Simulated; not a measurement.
**Convergence study of the k-point mesh for SnO (P4mm, 4 atoms in the cell)**

```
SnO
1.0
    3.78100     0.00000     0.00000
    0.00000     3.78100     0.00000
    0.00000     0.00000     4.81580
Sn O
2 2
Cartesian
  1.89050   0.00000   3.71964
  0.00000   1.89050   1.14616
  1.89050   1.89050   0.00000
  0.00000   0.00000   0.00000
```

Method of the run: PBEsol, PAW files made with PBE (plane waves).

Base settings: basis.ecutwfc = 420 eV; kpoints.mp_grid.grid = 7 7 5; hamiltonian.xc = pbesol; hamiltonian.pseudopotentials = {kind: paw} (the program's default PAW files); scf.occupations.method = fermi_dirac; scf.occupations.width = 0.02 eV.

The second cell is the first with its lattice scaled by 0.98.

Only quantities that move along the ladder and can be compared are tabulated.

The count of work is k-points × plane waves × bands × iterations; it is no time. 

The starting cell has typed, rounded lattice constants, without a prior relaxation at this level. Its lattice was rescaled by up to half a per cent. One atom was moved a little off its site on purpose. In the base run, with a pressure of about 3 GPa the cell is away from its equilibrium volume at this level. The program's pressure includes its estimate of the finite-basis (Pulay) stress.

Steps (kpoints.mp_grid.grid): 2 2 1; 2 2 2; 3 3 2; 3 3 3; 4 4 3; 5 5 4; 6 6 5; 7 7 5; 7 7 6; 8 8 6; 8 8 7; 9 9 7; 10 10 8; 11 11 9; 13 13 10; 14 14 11; 15 15 12; 17 17 13; 19 19 15.

Q: What is the coarsest kpoints.mp_grid.grid that holds the forces within 0.02 eV/Å of the last step, with all finer ones?

A: 4 4 3, at 0.025 of the last step's count of work; the step before is off by 0.080 eV/Å.

Q: What is the coarsest kpoints.mp_grid.grid that holds the pressure within 0.1 GPa of the last step, with all finer ones?

A: 4 4 3, at 0.025 of the last step's count of work; the step before is off by 0.26 GPa.

| kpoints.mp_grid.grid | free energy less the last step's (meV/atom) | energy of the compressed cell less the first (meV/atom) | pressure (GPa) | largest difference of a force vector from the last step's (eV/Å) | gap on the mesh (eV) | count of work / last |
|---|---|---|---|---|---|---|
| 2 2 1 | 5.79 | 24.86 | 1.56 | 0.364 | 0.103 | 0.0061 |
| 2 2 2 | -28.11 | 32.08 | 2.39 | 0.194 | 0.096 | 0.012 |
| 3 3 2 | -1.20 | 42.20 | 3.19 | 0.044 | 1.118 | 0.011 |
| 3 3 3 | -4.60 | 41.33 | 3.06 | 0.080 | 1.122 | 0.011 |
| 4 4 3 | 2.37 | 42.62 | 3.37 | 0.015 | 0.125 | 0.025 |
| 5 5 4 | 0.59 | 43.80 | 3.37 | 0.005 | 0.541 | 0.033 |
| 6 6 5 | 0.05 | 42.87 | 3.32 | 0.001 | 0.121 | 0.061 |
| 7 7 5 | -0.02 | 43.36 | 3.32 | 0.000 | 0.351 | 0.055 |
| 7 7 6 | -0.03 | 43.35 | 3.32 | 0.000 | 0.351 | 0.073 |
| 8 8 6 | 0.00 | 42.94 | 3.31 | 0.003 | 0.107 | 0.12 |
| 8 8 7 | -0.01 | 43.02 | 3.31 | 0.003 | 0.107 | 0.12 |
| 9 9 7 | 0.01 | 43.26 | 3.32 | 0.000 | 0.245 | 0.11 |
| 10 10 8 | 0.00 | 43.16 | 3.31 | 0.002 | 0.097 | 0.24 |
| 11 11 9 | 0.00 | 43.25 | 3.32 | 0.000 | 0.192 | 0.19 |
| 13 13 10 | 0.01 | 43.25 | 3.32 | 0.000 | 0.165 | 0.38 |
| 14 14 11 | 0.00 | 43.25 | 3.31 | 0.001 | 0.095 | 0.49 |
| 15 15 12 | 0.00 | 43.26 | 3.32 | 0.000 | 0.150 | 0.57 |
| 17 17 13 | 0.00 | 43.25 | 3.32 | 0.000 | 0.142 | 0.72 |
| 19 19 15 | 0.00 | 43.26 | 3.32 | 0.000 | 0.130 | 1.0 |

The energy difference between the two cells stays within 1 meV/atom of the last step's from 4 4 3 on, the total only from 5 5 4 on: at 4 4 3 much of the error is common to both cells and cancels. That can't be relied on for very coarse meshes: at 2 2 1 the difference is further off than the total.

The gap on the mesh jumps up and down from mesh to mesh; it is no smooth measure of convergence.

Keys are those of the program.
